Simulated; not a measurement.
The starting structures come from a database of crystals and need not be the phases stable at ambient conditions.

Tunnelling through a barrier is set by its complex band structure: the current falls as exp(−2κd) with the smallest κ.

Consider the following.

```
GeSi
1.0
    3.82636     0.00000     0.00000
   -1.91318     3.31373     0.00000
    0.00000     0.00000     6.32176
Si Ge
2 2
Cartesian
  1.91318   1.10458   5.52908
  0.00000   2.20915   2.36820
  1.91318   1.10458   3.16335
  0.00000   2.20915   0.00247
```

Space group of this cell: P6_3mc, wurtzite. The cell is strained (all lengths scaled by 0.98); by r2SCAN its mean pressure is 5.9 GPa.

Transport runs along the normal of the first two printed cell vectors, the (001) plane of the conventional cell.

The gap is the functional's own. No spin-orbit coupling. Mid-gap values are interpolated on the energy grid.

Task: State the band gap and the smallest decay constant κ at mid-gap according to r2SCAN run with an electronic-structure code.

Result: Gap 0.56 eV on a 12×12×6 mesh; κ = 0.094 1/Å, at the zone centre.
